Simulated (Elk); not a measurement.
```
LiF
1.0
    0.00000     2.02104     2.02104
    2.02104     0.00000     2.02104
    2.02104     2.02104     0.00000
Li F
1 1
Direct
  0.01237   0.01237   0.98763
  0.50000   0.50000   0.50000
```

Method: Elk with PBE, all-electron FP-LAPW, Elk's shipped species files, APW+lo basis with extra local orbitals.

The set-up and first iterations of an Elk log for LiF (I4mm, 2 atoms in the cell):

```
│ Elk code version 10.2.4 │

All units are atomic (Hartree, Bohr, etc.)

│ Ground-state run starting from atomic densities │

Lattice vectors :
   0.000000000       3.819221536       3.819221536
   3.819221536       0.000000000       3.819221536
   3.819221536       3.819221536       0.000000000

Unit cell volume      :    111.4177919
Brillouin zone volume :    2.226307031

Muffin-tin inner radius fraction :   0.1000000000E-01

Nuclei treated as point charges

Species :    1 (Li)
 parameters loaded from : Li.in
 name : lithium
 nuclear charge    :   -3.000000000
 electronic charge :    3.000000000
 atomic mass :    12652.66897
 muffin-tin radius :    1.638000000
 number of radial points in muffin-tin :    297
 atomic positions (lattice), magnetic fields (Cartesian) :
   1 :   0.00000000  0.00000000  0.00000000    0.00000000  0.00000000  0.00000000

Species :    2 (F)
 parameters loaded from : F.in
 name : fluorine
   [... lines left out ...]
Maximum |G+k| for APW functions       :    4.337767496
Maximum (1/2)|G+k|²                   :    9.408113423
Maximum |G| for potential and density :    16.00000000
 potential will be trimmed for |G| > 2 gkmax
Constant for pseudocharge density :    7
Radial integration step length :    4

G-vector grid sizes :     28    28    28
Number of G-vectors :     7727

Maximum angular momentum used for
 APW functions                      :    8
 outer part of muffin-tin           :    6
 inner part of muffin-tin           :    3

Total nuclear charge    :   -12.00000000
Total core charge       :    2.000000000
Total valence charge    :    10.00000000
Total excess charge     :    0.000000000
Total electronic charge :    12.00000000

Effective Wigner radius, rₛ :    1.303851799

Number of empty states         :    8
Total number of valence states :   13
Total number of core states    :    2

Conduction state local-orbitals added automatically
Total number of local-orbitals :  135

Exchange-correlation functional :     20     0     0
 Perdew-Burke-Ernzerhof, Phys. Rev. Lett. 77, 3865 (1996)
 gradient requirement :    1
 generalised gradient approximation (GGA)

Smearing type :    3
 Fermi-Dirac
Smearing width :   0.1837470000E-02
Effective electronic temperature (K) :    580.2271348

Mixing type :    3
 Broyden mixing, J. Phys. A: Math. Gen. 17, L317 (1984)

Kohn-Sham potential initialised from atomic data
│ Self-consistent loop started │
│ Loop number : 1 │
 total energy                :     -110.396412177
│ Loop number : 2 │
 total energy                :     -110.342517660
RMS change in Kohn-Sham potential (target) :    20.44412657     (  0.3700000000E-15)
Absolute change in total energy (target)   :   0.5389451718E-01 (  0.3700000000E-13)
│ Loop number : 3 │
 total energy                :     -109.670432676
RMS change in Kohn-Sham potential (target) :    12.83328973     (  0.3700000000E-15)
Absolute change in total energy (target)   :   0.6855586137     (  0.3700000000E-13)
│ Loop number : 4 │
 total energy                :     -107.707240108
RMS change in Kohn-Sham potential (target) :    4.858775371     (  0.3700000000E-15)
Absolute change in total energy (target)   :    2.134582221     (  0.3700000000E-13)
│ Loop number : 5 │
 total energy                :     -107.854349008
RMS change in Kohn-Sham potential (target) :    1.561012049     (  0.3700000000E-15)
Absolute change in total energy (target)   :   0.3865366549     (  0.3700000000E-13)
│ Loop number : 6 │
 total energy                :     -107.636906364
RMS change in Kohn-Sham potential (target) :   0.3008759184     (  0.3700000000E-15)
Absolute change in total energy (target)   :   0.3140768081     (  0.3700000000E-13)
│ Loop number : 7 │
 total energy                :     -107.596702677
RMS change in Kohn-Sham potential (target) :   0.3063109113E-01 (  0.3700000000E-15)
   [... lines left out ...]
```

Q: Will this run converge, and how will it end?

A: The run ended unconverged after 200 iterations. The total energy had nevertheless settled at -107.5914 Ha. The convergence targets were out of reach: 3.7e-16 Ha for the potential and 3.7e-14 Ha for the energy are too tight for the rounding noise of double precision. The lack of convergence comes from these thresholds, not from LiF. Separately, Elk warns that the total charge is incorrect: the density integrates to 12.024 electrons instead of 12, so the settled energy isn't thereby an accurate one. The log goes on:

```
Absolute change in total energy (target)   :   0.1693649665E-09 (  0.3700000000E-13)
│ Loop number : 134 │
 total energy                :     -107.591413601
   [... lines left out ...]
RMS change in Kohn-Sham potential (target) :   0.9685614345E-08 (  0.3700000000E-15)
Absolute change in total energy (target)   :   0.5990443697E-09 (  0.3700000000E-13)
│ Loop number : 198 │
 total energy                :     -107.591413602
RMS change in Kohn-Sham potential (target) :   0.8131831287E-08 (  0.3700000000E-15)
Absolute change in total energy (target)   :   0.4385469765E-10 (  0.3700000000E-13)
│ Loop number : 199 │
 total energy                :     -107.591413602
RMS change in Kohn-Sham potential (target) :   0.9473358727E-08 (  0.3700000000E-15)
Absolute change in total energy (target)   :   0.4334310688E-10 (  0.3700000000E-13)
│ Loop number : 200 │
Reached self-consistent loops maximum

Energies :
 Fermi                       :    -0.204350232278E-01
 total energy                :     -107.591413602

Density of states at Fermi energy :   0.5442723104E-07
 (states/Hartree/unit cell)

Estimated indirect band gap :   0.3305079866
 from k-point      1 to k-point      1
Estimated direct band gap   :   0.3305079866
 at k-point      1

Charges :
 core                        :    2.000000000
 valence                     :    10.00000000
 interstitial                :    1.113803072
 muffin-tins (core leakage)
  species :    1 (Li)
   atom    1                 :    2.102049286     (   0.000000000    )
  species :    2 (F)
   atom    1                 :    8.784147642     (  0.2212983130E-09)
 total in muffin-tins        :    10.88619693
 total calculated charge     :    12.02380842
 total charge                :    12.00000000
 error                       :   0.2380841886E-01

│ Self-consistent loop stopped │
```

The starting cell has typed, rounded lattice constants, without a prior relaxation at this level. Its lattice was rescaled by up to half a per cent. One atom was moved a little off its site on purpose. Values depend on the basis (sphere radii, cutoffs, local orbitals), which need not be converged.

The run was DFT, PBE, all-electron FP-LAPW, Elk's shipped species files, APW+lo basis with extra local orbitals. Main settings of its input:

```
setting          value
-------  -------------
xctype              20
rgkmax             7.5
stype                3
swidth   0.00183747 Ha
ngridk           5 5 5
gmaxvr       16 1/bohr
nxlo                 2
lorbcnd           true
rmtscf            0.91
lmaxi                3
epspot      3.7e-16 Ha
epsengy     3.7e-14 Ha
```
